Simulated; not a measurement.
Cd under a change: uniaxial strain ε_xx = +2.50 %

Base system: Cd in the hcp (Mg type) structure (space group P6_3/mmc, No. 194; a = 3.029 Å, c = 5.759 Å; relaxed with 0.1 eV smearing). Axes: x lies along a and z along c of the hexagonal cell.

Perturbation: uniaxial strain ε_xx = +2.50 %, all other strain components held at zero, atoms relaxed at fixed cell.

Level of theory: DFT with PBE, PAW potentials and a 420 eV plane-wave cutoff, without spin-orbit coupling. k-mesh 22×22×10 (Γ-centred); smearing 0.1 eV (Fermi–Dirac).

```csv
quantity,base,changed,shift
space group,P6_3/mmc (No. 194),Cmcm (No. 63),–
shortest interatomic distance,3.029 Å,3.049 Å,+0.0191 Å
energy relative to the base (free energy F),0 meV/atom,+2.9 meV/atom,+2.9 meV/atom
"pressure (mean of the normal stresses, compression positive)",0.0 GPa,-1.0 GPa,-1.0 GPa
band gap,zero,zero,–
largest internal atomic displacement,–,0.034 Å,–
"stress (xx, yy, zz, yz, xz, xy; compression positive)",–,"(-1.5, -0.9, -0.7, 0.0, 0.0, 0.0) GPa",–
```

Cost of the whole job for the changed cell (relaxation, final SCF and bands): around 2.6 core-minutes (rough).

No phonon test of stability was made.
